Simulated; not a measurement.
Consider interstitial Au in silicon, charge state +1. The step: a direct jump of one Au atom; the atom moves 1.92 Å along (0.25, -0.25, 0.00) of the unit cell; the moving atom starts with neighbours 4 Si at 2.46, 2 Si at 2.47 Å and ends with 4 Si at 2.46, 2 Si at 2.47 Å. DFT values are from the program (plane-wave PAW, 420 eV unless said) in a cell of 216 host sites, spin-restricted, static, with no finite-size correction. The charge state is imposed; whether it is stable for some Fermi level was not computed. Sites that were not tried may lie lower. For the PBE band: the saddle point's order was not checked, and it lies on a symmetry element of the cell, where a band can be held.

```csv
Level,Forward barrier (eV),Cost of the band or of the saddle's single point
"PBE, one k-point at (0.250, 0.250, 0.250), band relaxed",0.09,about 3 core-hours (a rough figure)
"PBE, a 2×2×2 k-point mesh shifted by half a step, same geometries",0.08,about 22 core-minutes (a rough figure)
"r2SCAN at 500 eV, one k-point at (0.250, 0.250, 0.250), same geometries",?,very roughly 10 core-minutes
```

### Question
Complete the blanks.

### Answer

- r2SCAN at 500 eV, one k-point at (0.250, 0.250, 0.250), same geometries, Forward barrier (eV): 0.21

The program is an electronic-structure code.
